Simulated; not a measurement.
```yaml
crystal:
  lattice:
    - [4.08866, 4.08183, 0.01353]
    - [-4.00828, 4.00133, 0.00618]
    - [0.00714, 0.01962, 8.08235]
  atoms:
    - { symbol: La, position: [0.03719, 0.01217, 0.99443] }
    - { symbol: La, position: [0.95250, 0.98644, 0.50126] }
    - { symbol: La, position: [0.54123, 0.48993, 0.99404] }
    - { symbol: La, position: [0.44877, 0.50877, 0.50166] }
    - { symbol: Sc, position: [0.49491, 0.99935, 0.24782] }
    - { symbol: Sc, position: [0.49484, 0.99937, 0.74783] }
    - { symbol: Sc, position: [0.99500, 0.49935, 0.24785] }
    - { symbol: Ga, position: [0.99494, 0.49933, 0.74781] }
    - { symbol: O, position: [0.46397, 0.90447, 0.99686] }
    - { symbol: O, position: [0.52589, 0.09430, 0.49874] }
    - { symbol: O, position: [0.96638, 0.59402, 0.99159] }
    - { symbol: O, position: [0.02343, 0.40469, 0.50397] }
    - { symbol: O, position: [0.19628, 0.79734, 0.30071] }
    - { symbol: O, position: [0.20043, 0.78292, 0.69830] }
    - { symbol: O, position: [0.79367, 0.20137, 0.19489] }
    - { symbol: O, position: [0.78958, 0.21573, 0.79729] }
    - { symbol: O, position: [0.29320, 0.29830, 0.19682] }
    - { symbol: O, position: [0.28095, 0.29414, 0.79653] }
    - { symbol: O, position: [0.69673, 0.70043, 0.29881] }
    - { symbol: O, position: [0.70908, 0.70474, 0.69901] }
```

Computed with PBE (plane waves to 420 eV, PAW). Spin–orbit coupling is left out; PBE gaps are too small against experiment. Its k-point mesh 4×4×3, Fermi–Dirac width 0.01 eV.

Task: Give the composition and order of this alloy cell, and its volume, bond lengths and gap.

Result: A 20-atom cell of La(Ga,Sc)O3 started in the perovskite structure, site fractions Ga 0.250, Sc 0.750, short-range order -0.33 among the nearest mixed sites of the first mixed sublattice (0 is random, a negative value favours unlike neighbours), space group P-1 at the end.
- volume per atom: 13.22 Å³
- La–O bonds (within 1.22 times the sum of covalent radii): 2.658 Å on average, from 2.390 to 3.321 (34)
- La–Sc distances between neighbouring cations, not bonds (within 1.22 times the sum of covalent radii): 3.514 Å on average, from 3.305 to 3.756 (24)
- O–Sc bonds (within 1.22 times the sum of covalent radii): 2.111 Å on average, from 2.089 to 2.146 (18)
- Ga–La distances between neighbouring cations, not bonds (within 1.22 times the sum of covalent radii): 3.492 Å on average, from 3.284 to 3.739 (8)
- check against the ideal, untilted perovskite: not passed, though the cell is still a perovskite with tilted octahedra and six O around each Sc: over a tenth of the atoms count other neighbours than the ideal type within 1.2 times their shortest bond (scaled by covalent radii), so no mixing enthalpy is given
- PBE gap over the mesh and listed points off it: 4.09 eV
